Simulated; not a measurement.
AlN: response to strain

Consider AlN in the wurtzite structure (space group P6_3mc, No. 186; a = 3.130 Å, c = 5.017 Å). Axes: x lies along a and z along c of the hexagonal cell.

Strains are applied to the cell and any free atomic positions relax; under biaxial strain the out-of-plane vector relaxes too; under stress the whole cell relaxes.

Levels (PAW, earlier PAW set): PBE (420 eV, spin-orbit coupling left out); r2SCAN (500 eV, no SOC).

The base cell above is that of PBE; each level relaxes its own structures.

```tsv
case	band gap, PBE	band gap, r2SCAN
biaxial strain −2.97 %, plane normal [001], relaxed out of plane	4.41 eV	5.29 eV
biaxial strain −0.22 %, plane normal [001], relaxed out of plane	4.08 eV	4.92 eV
biaxial strain +0.66 %, plane normal [001], relaxed out of plane	3.91 eV	4.73 eV
isotropic strain −3.19 %	4.90 eV	5.75 eV
isotropic strain +1.17 %	3.74 eV	4.56 eV
uniaxial strain ε_yy = +2.37 %	3.78 eV	4.59 eV
uniaxial strain ε_zz = +1.81 %	3.96 eV	4.79 eV
strain tensor (xx, yy, zz, yz, xz, xy) = (+0.02, −3.68, −0.79, −0.69, +0.67, +1.06) %	4.39 eV	5.26 eV
strain tensor (xx, yy, zz, yz, xz, xy) = (−0.13, −1.53, +0.93, −0.17, +0.49, +1.88) %	4.07 eV	4.92 eV
strain tensor (xx, yy, zz, yz, xz, xy) = (+1.19, +2.48, +0.63, −0.17, +1.28, −0.79) %	3.59 eV	4.40 eV
uniaxial stress, 1 GPa tension along z	4.04 eV	4.87 eV
uniaxial stress, 5 GPa tension along z	4.04 eV	4.87 eV
```

PBE lies below r2SCAN in every row, by 0.81 eV to 0.88 eV. Near ties aside, they put the cases in the same order.

Beyond what the load breaks, stability against distortions was not tested.
